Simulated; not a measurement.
```
CELL_PARAMETERS angstrom
      2.85412     0.00000     0.00000
     -1.42706     2.47174     0.00000
      0.00000     0.00000    28.30393
ATOMIC_POSITIONS crystal
  Al 0.00000 0.00000 0.00000
  Al 0.33333 0.66667 0.08296
  Al 0.00000 0.00000 0.16653
  Al 0.33333 0.66667 0.25000
  Al 0.00000 0.00000 0.33347
  Al 0.33333 0.66667 0.41704
  Al 0.00000 0.00000 0.50000
  Al 0.66667 0.33333 0.58296
  Al 0.00000 0.00000 0.66653
  Al 0.66667 0.33333 0.75000
  Al 0.00000 0.00000 0.83347
  Al 0.66667 0.33333 0.91704
```

Computed with PBE (plane waves to 420 eV, PAW). Scalar-relativistic, without spin–orbit coupling. Its k-point mesh 27×27×4, Fermi–Dirac width 0.1 eV.

**Question.** This stack holds a planar fault. Which, and at what energy?

**Answer.** 2 × I1 fault in 2H of Al (in a parent form that need not be the stable one), layers chhhhhchhhhh; about -90 mJ/m² each.
